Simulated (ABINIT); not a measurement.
## A short convergence ladder for ZnSe (R3m, 2 atoms in the cell)

```yaml
crystal:
  lattice:
    - [0.00000, 2.82083, 2.82083]
    - [2.82083, 0.00000, 2.82083]
    - [2.82083, 2.82083, 0.00000]
  atoms:
    - { symbol: Zn, position: [0.00512, 0.00512, 0.00512] }
    - { symbol: Se, position: [0.25000, 0.25000, 0.25000] }
```

Base method: LDA (PW92), PAW (JTH v2.0 LDA PAW) (plane waves; ABINIT).

Base settings: pseudos = [Zn.LDA_PW-JTH.xml, Se.LDA_PW-JTH.xml]; ecut = 30 Ha; pawecutdg = 60 Ha; occopt = 3; tsmear = 0.00036749 Ha; ngkpt = 3 3 3; nshiftk = 1; shiftk = 0 0 0; potentials = JTH v2.0 LDA PAW; nband = 14.

The count of work is k-points × plane waves × bands × iterations; it is no time. 

**The cutoff for other potential files**

Level: DFT, LDA (PW92), plane waves, norm-conserving pseudopotentials (PseudoDojo nc-sr-04 LDA standard).

In this ladder: pseudos = [Zn.upf, Se.upf]; pawecutdg = default; nband = 24; potentials = PseudoDojo nc-sr-04 LDA standard.

The second cell is the first with its lattice scaled by 0.98.

The mesh stays at the base's, so the ladder's end is converged at best in this setting alone.

Only quantities that move along the ladder and can be compared are tabulated; the gap is left out on so coarse a mesh.

| ecut | free energy less the last step's (meV/atom) | energy of the compressed cell less the first (meV/atom) | pressure (GPa) | largest difference of a force vector from the last step's (eV/Å) | count of work / last |
|---|---|---|---|---|---|
| 19 Ha | 66628.60 | 460.84 | -1664.68 | 0.027 | 0.11 |
| 24 Ha | 14215.79 | -86.88 | -577.14 | 0.097 | 0.14 |
| 30 Ha | 1174.22 | -21.76 | -82.84 | 0.008 | 0.21 |
| 37 Ha | 16.42 | 7.17 | -3.38 | 0.000 | 0.28 |
| 43 Ha | 0.77 | 7.39 | -1.20 | 0.000 | 0.35 |
| 52 Ha | 0.50 | 7.38 | -1.20 | 0.000 | 0.47 |
| 64 Ha | 0.24 | 7.38 | -1.19 | 0.000 | 0.64 |
| 86 Ha | 0.00 | 7.37 | -1.20 | 0.000 | 1.0 |

Coarsest ecut that holds the forces within 0.01 eV/Å of the last step, with all finer ones: 30 Ha, at 0.21 of the last step's count of work; the step before is off by 0.097 eV/Å.

Coarsest ecut that holds the pressure within 0.1 GPa of the last step, with all finer ones: 43 Ha, at 0.35 of the last step's count of work; the step before is off by 2.2 GPa.

Coarsest ecut that holds the free energy within 2 meV/atom of the last step, with all finer ones: 43 Ha, at 0.35 of the last step's count of work; the step before is off by 16 meV/atom.

The energy difference between the two cells stays within 1 meV/atom of the last step's from 37 Ha on, the total only from 43 Ha on: much of the error is common to both cells and cancels.

At the lowest cutoff the pressure lies 1660 GPa under the last step's, the usual sign of Pulay stress in an incomplete plane-wave basis.

On the base run: the starting cell has typed, rounded lattice constants, without a prior relaxation at this level. Its lattice was rescaled by up to half a per cent. One atom was moved a little off its site on purpose.
